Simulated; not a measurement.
Start of a relaxation of Ga0.5In0.5P (zinc blende type, (001) cell of 16 atoms) strained to GaAs (held in plane at the lattice of GaAs; the alloy is one fixed pattern in a 16-atom cell, repeated, and so ordered):

```yaml
crystal:
  lattice:
    - [8.12834, 0.00000, 0.00000]
    - [0.00000, 8.12834, 0.00000]
    - [0.00000, 0.00000, 5.71630]
  atoms:
    - { symbol: In, position: [0.00000, 0.00000, 0.00000] }
    - { symbol: In, position: [0.00000, 0.50000, 0.00000] }
    - { symbol: Ga, position: [0.50000, 0.00000, 0.00000] }
    - { symbol: Ga, position: [0.50000, 0.50000, 0.00000] }
    - { symbol: P, position: [0.25000, 0.00000, 0.25000] }
    - { symbol: P, position: [0.25000, 0.50000, 0.25000] }
    - { symbol: P, position: [0.75000, 0.00000, 0.25000] }
    - { symbol: P, position: [0.75000, 0.50000, 0.25000] }
    - { symbol: In, position: [0.25000, 0.25000, 0.50000] }
    - { symbol: Ga, position: [0.25000, 0.75000, 0.50000] }
    - { symbol: In, position: [0.75000, 0.25000, 0.50000] }
    - { symbol: Ga, position: [0.75000, 0.75000, 0.50000] }
    - { symbol: P, position: [0.00000, 0.25000, 0.75000] }
    - { symbol: P, position: [0.00000, 0.75000, 0.75000] }
    - { symbol: P, position: [0.50000, 0.25000, 0.75000] }
    - { symbol: P, position: [0.50000, 0.75000, 0.75000] }
```

Level of theory: PBE (plane waves to 420 eV, PAW). No spin–orbit coupling. Its k-point mesh 4×4×6, Fermi–Dirac width 0.01 eV.

Held fixed: cell quantities a, b, angles; free forces relaxed under 0.015 eV/Å.

### Question
What does it relax into, and how much energy is released?

### Answer
The energy falls by 0.799 eV, and the end has space group P-4m2, which the start had and the run cannot lower.

```yaml
crystal:
  lattice:
    - [8.12834, 0.00000, 0.00000]
    - [0.00000, 8.12834, 0.00000]
    - [0.00000, 0.00000, 5.71301]
  atoms:
    - { symbol: In, position: [0.00000, 0.99091, 0.99902] }
    - { symbol: In, position: [0.00000, 0.50909, 0.99902] }
    - { symbol: Ga, position: [0.50000, 0.99172, 0.00223] }
    - { symbol: Ga, position: [0.50000, 0.50828, 0.00223] }
    - { symbol: P, position: [0.26304, 0.98696, 0.25000] }
    - { symbol: P, position: [0.26304, 0.51304, 0.25000] }
    - { symbol: P, position: [0.73696, 0.98696, 0.25000] }
    - { symbol: P, position: [0.73696, 0.51304, 0.25000] }
    - { symbol: In, position: [0.25909, 0.25000, 0.50098] }
    - { symbol: Ga, position: [0.25828, 0.75000, 0.49777] }
    - { symbol: In, position: [0.74091, 0.25000, 0.50098] }
    - { symbol: Ga, position: [0.74172, 0.75000, 0.49777] }
    - { symbol: P, position: [0.00000, 0.25000, 0.75000] }
    - { symbol: P, position: [0.00000, 0.75000, 0.71092] }
    - { symbol: P, position: [0.50000, 0.25000, 0.78908] }
    - { symbol: P, position: [0.50000, 0.75000, 0.75000] }
```
